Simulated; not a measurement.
## How far PBE and r2SCAN part for hypothetical zinc blende CrO, biaxial strain −4.93 %, plane normal [110], relaxed out of plane

The reference is CrO in the zinc blende structure (space group F-43m, No. 216; a = 4.5111 Å; ferromagnetic; a hypothetical phase, not in the database extracts checked; relaxed with 0.1 eV smearing). Axes: x, y, z lie along the cube axes.

(Cell as relaxed with PBE.)

Levels (PAW): PBE (420 eV, scalar-relativistic without spin-orbit coupling); r2SCAN (500 eV, no spin-orbit coupling).

Each level relaxes its own structure.

```json
[
 {"base": "volume per atom", "PBE": "11.47 Å³", "r2SCAN": "12.86 Å³"},
 {"base": "lattice parameter a", "PBE": "4.511 Å", "r2SCAN": "4.686 Å"},
 {"base": "band gap", "PBE": "zero", "r2SCAN": "zero"},
 {"base": "largest site moment", "PBE": "2.00 μB", "r2SCAN": "3.07 μB"}
]
```

One thing is altered: compressive biaxial strain of 4.93 % in the plane normal to [110], as in epitaxy on a mismatched substrate; the out-of-plane cell vector and the atoms relax.

```csv
quantity,PBE,r2SCAN
out-of-plane strain,+3.68 %,___
shortest interatomic distance,1.914 Å,___
energy relative to the base (free energy F),+21 meV/atom,___
```

Task: What does r2SCAN give?

Result: 
- out-of-plane strain, r2SCAN: +8.70 %
- shortest interatomic distance, r2SCAN: 2.013 Å
- energy relative to the base (free energy F), r2SCAN: +1.3 meV/atom

PBE's out-of-plane strain lies 5.02 percentage points below r2SCAN's; PBE's shortest interatomic distance lies 0.099 Å below r2SCAN's (4.9 %); PBE's energy relative to the base lies 20 meV/atom above r2SCAN's. r2SCAN's energy change is no larger than the effect of the 0.1 eV smearing: extrapolated to zero smearing, its sign turns, so read it as about zero. The two levels also hold different magnetic states (2.00 μB on Cr with PBE, 3.07 μB with r2SCAN, both unstrained), so the differences aren't those of two functionals on one state. Neither level is exact; r2SCAN is the comparison here, not a measurement.

Stability against distortions was not tested. No Hubbard U is applied and the magnetic state is the run's own (CrO ferromagnetic); small cells can't hold the antiferromagnetic order that many such compounds have, so gaps and moments can be off.
